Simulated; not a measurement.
Worked example: self-consistent single point of Cu₃AsS₄ (P-43m, 8 atoms in the cell) in the unnamed code.

Computed with LDA (PW92), PAW files made with PBE (plane waves; the unnamed code).

```
CELL_PARAMETERS angstrom
      5.14298     0.00000     0.00000
      0.00000     5.14298     0.00000
      0.00000     0.00000     5.14298
ATOMIC_POSITIONS crystal
  Cu 0.00000 0.50000 0.50000
  Cu 0.50000 0.00000 0.50000
  Cu 0.50000 0.50000 0.00000
  As 0.00000 0.00000 0.00000
  S  0.25268 0.74732 0.74732
  S  0.74732 0.74732 0.25268
  S  0.74732 0.25268 0.74732
  S  0.25268 0.25268 0.25268
```

Reference input (self-consistent single point, DFT, PBEsol, plane waves, PAW files made with PBE): basis.ecutwfc = 420 eV; kpoints.mp_grid.grid = 7 7 7; hamiltonian.xc = pbesol; hamiltonian.pseudopotentials = {kind: paw} (the program's default PAW files); scf.occupations.method = fermi_dirac; scf.occupations.width = 0.1 eV. This run's input differs from it in these lines:

Unnamed-code input:
```diff
@@ -20,3 +20,3 @@
 hamiltonian:
-  xc: pbesol
+  xc: lda
   pseudopotentials: { paw: { folder: ./paw }, kind: paw }
```

The program printed (abridged):

```
SCF iter   1: F=—  HF=-27921.786487 eV  |F-HF|=—  |Δ(HF+E_count)|=         —  Δρ=5.01e-2  dr2=3.77e0  ethr=3.10e-3  ⟨swp⟩=7.0  Hψ=4780  notcnv=0  defer=5
all-band conjugate gradients solve this SCF's bands
preconditioner: auto → Kerker (q_TF=auto, 2.574 Å⁻¹)
SCF iter   2: F=—  HF=-27921.282676 eV  |F-HF|=—  |Δ(HF+E_count)|=   5.04e-1  Δρ=2.60e-2  dr2=1.58e0  ethr=3.10e-3  ⟨swp⟩=3.6  Hψ=1935  notcnv=0  defer=42
   [... lines left out ...]
SCF iter   8: F=—  HF=-27920.880882 eV  |F-HF|=—  |Δ(HF+E_count)|=   3.13e-5  Δρ=3.09e-4  dr2=8.01e-5  ethr=1.84e-7  ⟨swp⟩=2.0  Hψ=2031  notcnv=0  defer=34
SCF iter   9: F=—  HF=-27920.880867 eV  |F-HF|=—  |Δ(HF+E_count)|=   1.54e-5  Δρ=4.89e-5  dr2=4.15e-6  ethr=8.34e-8  ⟨swp⟩=2.9  Hψ=1894  notcnv=0  defer=34
SCF iter  10: F=—  HF=-27920.880866 eV  |F-HF|=—  |Δ(HF+E_count)|=   1.25e-6  Δρ=9.04e-6  dr2=2.80e-7  ethr=4.33e-9  ⟨swp⟩=2.2  Hψ=1794  notcnv=0  defer=34
SCF iter  11: F=-27920.880866 eV  HF=-27920.880866 eV  |F-HF|=1.11e-8  |Δ(HF+E_count)|=   5.85e-8  Δρ=2.84e-6  dr2=2.51e-8  ethr=1.04e-10  ⟨swp⟩=12.6  Hψ=5143  notcnv=0
SCF 1 converged in 11 iterations: F = -27920.880866 eV  dr2 = 2.51e-8
Free energy (F): -27920.880866 eV
Internal energy: -27920.816803 eV  (E = F + TS)
E sigma→0 (E₀):  -27920.848834 eV
Entropy (-TS):   -0.064062 eV (-8.008 meV/atom)
Fermi energy:    9.475752 eV
--- Forces (eV/Å), atoms counted from 1 ---
  atom   1  Cu    -0.00000000     0.00000000     0.00000000
  atom   2  Cu    -0.00000000     0.00000000    -0.00000000
  atom   3  Cu    -0.00000000    -0.00000000     0.00000000
  atom   4  As    -0.00000000    -0.00000000    -0.00000000
  atom   5  S      0.23148043    -0.23148043    -0.23148043
  atom   6  S     -0.23148043    -0.23148043     0.23148043
  atom   7  S     -0.23148043     0.23148043    -0.23148043
  atom   8  S      0.23148043     0.23148043     0.23148043
--- Stress (GPa, compression-positive) ---
        1.737704      -0.000000       0.000000
       -0.000000       1.737704      -0.000000
        0.000000      -0.000000       1.737704
  P = ⅓ Tr σ = 1.7377 GPa (17.377 kbar)
  The stress holds the Pulay correction. Without it, at fixed plane waves, as pw.x and ABINIT print it: P = 1.6662 GPa
```

The run converged in 11 iterations. Against the reference run the pressure goes from 4.70 to 1.74 GPa and the largest force goes from 0.314 to 0.401 eV/Å.

The starting cell comes from a database of computed structures (which also holds hypothetical and non-ambient phases and stackings), without a prior relaxation at this level. Its lattice was rescaled by a random factor within 2.5 % of one. Spin polarisation is off. The unnamed code's pressure includes its estimate of the finite-basis (Pulay) stress. The run gives no clean gap (levels at the Fermi energy touch, overlap or are partly filled at this smearing), which alone does not show that the compound is a metal.
